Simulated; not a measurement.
Reference: SnO₂ (P4_2/mnm), r2SCAN, rigid bands (plane waves, PAW, scalar-relativistic); axes and stresses refer to this cell.

```
SnO2
1.0
    4.76912     0.00000     0.00000
    0.00000     4.76912     0.00000
    0.00000     0.00000     3.21204
Sn O
2 4
Cartesian
  0.00000   0.00000   0.00000
  2.38456   2.38456   1.60602
  1.46066   1.46066   0.00000
  3.30847   3.30847   0.00000
  3.84522   0.92390   1.60602
  0.92390   3.84522   1.60602
```

The electron mass along z is 0.196 mₑ. The hole mass along x comes out as 1.47 mₑ. The band gap comes out as 1.68 eV.

| Change | electron mass along z | hole mass along x | band gap |
|---|---|---|---|
| biaxial stress in the c plane of 2 GPa (compression positive) | … | 1.47 mₑ | 1.75 eV |
| biaxial stress in the c plane of 4 GPa (compression positive) | 0.199 mₑ | 1.48 mₑ | 1.81 eV |
| hydrostatic pressure of 12 GPa (compression positive) | 0.22 mₑ | 1.42 mₑ | 2.31 eV |
| hydrostatic pressure of 8 GPa (compression positive) | 0.21 mₑ | … | 2.11 eV |
| uniaxial stress along c of -8 GPa (compression positive) | … | 1.53 mₑ | 1.48 eV |
| uniaxial stress along c of 4 GPa (compression positive) | 0.20 mₑ | 1.44 mₑ | 1.77 eV |

### Question
What belongs in the gaps?

### Answer

- biaxial stress in the c plane of 2 GPa (compression positive), electron mass along z: 0.198 mₑ
- hydrostatic pressure of 8 GPa (compression positive), hole mass along x: 1.43 mₑ
- uniaxial stress along c of -8 GPa (compression positive), electron mass along z: 0.185 mₑ

Masses are for dilute carriers at 300 K, harmonic means over directions unless an axis is named. Spin-orbit coupling is left out unless a row names it. Cells and atoms were relaxed with PBEsol, and stresses and pressures are the targets of that relaxation; r2SCAN gives the bands on these cells. The structure type is held under load, also where the real crystal would transform.
